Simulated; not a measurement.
MnP (Pnma, No. 62)

Calculation: rVV10 (PAW).

Run with plane-wave cutoff 520 eV, 18×10×10 k mesh (along the axes of the cell as run), Fermi–Dirac smearing 0.05 eV, spin-polarised with parallel moments, scalar-relativistic PAW data made under PBE.

Cell (relaxed at this level):

```cif
data_Mn4P4
_chemical_formula_sum 'Mn4 P4'
_space_group_name_H-M_alt 'P 1'
_space_group_IT_number 1
_cell_length_a 3.20049
_cell_length_b 5.22060
_cell_length_c 5.86516
_cell_angle_alpha 90.000
_cell_angle_beta 90.000
_cell_angle_gamma 90.000
loop_
_space_group_symop_operation_xyz
  'x, y, z'
loop_
_atom_site_label
_atom_site_type_symbol
_atom_site_fract_x
_atom_site_fract_y
_atom_site_fract_z
_atom_site_occupancy
Mn1 Mn 0.25000 0.50329 0.69617 1
Mn2 Mn 0.25000 0.00329 0.80383 1
Mn3 Mn 0.75000 0.49671 0.30383 1
Mn4 Mn 0.75000 0.99671 0.19617 1
P1 P 0.25000 0.68877 0.07139 1
P2 P 0.25000 0.18877 0.42861 1
P3 P 0.75000 0.31123 0.92861 1
P4 P 0.75000 0.81123 0.57139 1
```
The run started spin-polarised and ended ferromagnetic, with 1.42 μB in each Mn sphere (5.60 μB per cell).

```yaml
bulk modulus B0: 151 GPa
band_gap: zero (no gap)
```

Note: the magnetic order was assumed, not searched for or taken from measurement; the ferromagnetic state found need not be the lowest; the bulk modulus comes from volumes at which shape and atoms were relaxed.

The computed numbers hold no vibrational or temperature effects.

It cost around 3 core-hours (rough) of CPU time.
